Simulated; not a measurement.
A 85-atom cell of Hf interstitial in beta Si3N4, charge 0, off equilibrium (a step of a relaxation). Calculation: PBE, PAW (plane waves to 420 eV). 2×2×2 shifted k-points, no spin polarisation. The relaxation began from the geometry relaxed at the charge before, with small random moves. Other starts of this defect can end lower.

```
85
Lattice="7.664 0.000 0.000 0.000 13.274 0.000 0.000 0.000 8.780" Properties=species:S:1:pos:R:3 pbc="T T T"
Si     0.203     2.712     0.802
Si     1.395     5.476     0.758
Si     1.610     8.164     2.215
Si     2.258    11.758     0.788
Si     2.438     1.195     2.250
Si     3.623     3.953     2.224
Si     4.051     9.337     0.750
Si     5.246    12.099     0.793
Si     5.418     1.523     2.205
Si     6.069     5.096     0.750
Si     6.272     7.793     2.212
Si     7.451    10.601     2.237
N      0.016     4.421     0.744
N      0.006     8.842     2.227
N      1.059     2.167     2.193
N      1.352    11.322     2.197
N      1.434     6.435     2.213
N      2.483     0.219     0.737
N      2.446     8.636     0.743
N      2.803     4.436     0.749
N      3.829     2.220     2.236
N      3.831    11.067     0.725
N      4.859     8.826     2.215
N      5.215     4.657     2.215
N      5.280    13.053     2.236
N      6.250     6.835     0.748
N      6.283     2.018     0.769
N      6.632    11.017     0.760
Si     0.224     2.710     3.661
Si     1.391     5.479     3.678
Si     1.606     8.175     5.143
Si     2.234    11.732     3.657
Si     2.451     1.171     5.126
Si     3.620     3.940     5.140
Si     4.046     9.327     3.677
Si     5.219    12.102     3.661
Si     5.440     1.522     5.125
Si     6.056     5.110     3.679
Si     6.272     7.802     5.135
Si     7.464    10.577     5.119
N      0.001     4.430     3.666
N     -0.004     8.858     5.154
N      1.074     2.243     5.118
N      1.412    11.234     5.120
N      1.428     6.438     5.137
N      2.406     0.203     3.677
N      2.452     8.624     3.682
N      2.807     4.455     3.676
N      3.839     2.206     5.160
N      3.842    11.058     3.661
N      4.872     8.834     5.141
N      5.222     4.633     5.142
N      5.185    13.070     5.125
N      6.241     6.845     3.686
N      6.296     1.974     3.685
N      6.639    11.089     3.684
Si     0.246     2.713     6.583
Si     1.399     5.487     6.602
Si     1.620     8.162     8.074
Si     2.250    11.673     6.542
Si     2.452     1.147     8.115
Si     3.622     3.977     8.069
Si     4.049     9.306     6.609
Si     5.170    12.083     6.564
Si     5.448     1.604     8.078
Si     6.055     5.122     6.599
Si     6.267     7.785     8.070
Si     7.423    10.566     8.103
N      0.002     4.442     6.606
N      0.010     8.833     8.070
N      0.976     2.158     8.064
N      1.317    11.331     8.046
N      1.428     6.430     8.072
N      2.361     0.172     6.598
N      2.447     8.631     6.602
N      2.798     4.442     6.601
N      3.832     2.236     8.061
N      3.839    11.049     6.606
N      4.869     8.833     8.062
N      5.227     4.648     8.069
N      5.290    13.084     8.057
N      6.242     6.842     6.601
N      6.322     1.906     6.643
N      6.658    11.173     6.630
Hf     0.035     0.003    -1.462
```

Which atoms (counted from 1) feel the largest forces, and how much energy is released by the end of this relaxation?


```
atom     Fx     Fy     Fz  size (eV/Å)
----  -----  -----  -----  -----------
N18    0.05  -0.62   2.51         2.59
Si64   1.47   1.89   0.82         2.53
Si60  -1.38   1.27   1.53         2.42
N72    1.86   0.46   0.78         2.07
N83    0.13   0.57  -1.97         2.05
Si5    0.92  -1.40  -1.07         1.98
```
Relaxation lowers the energy by 1.04 eV.
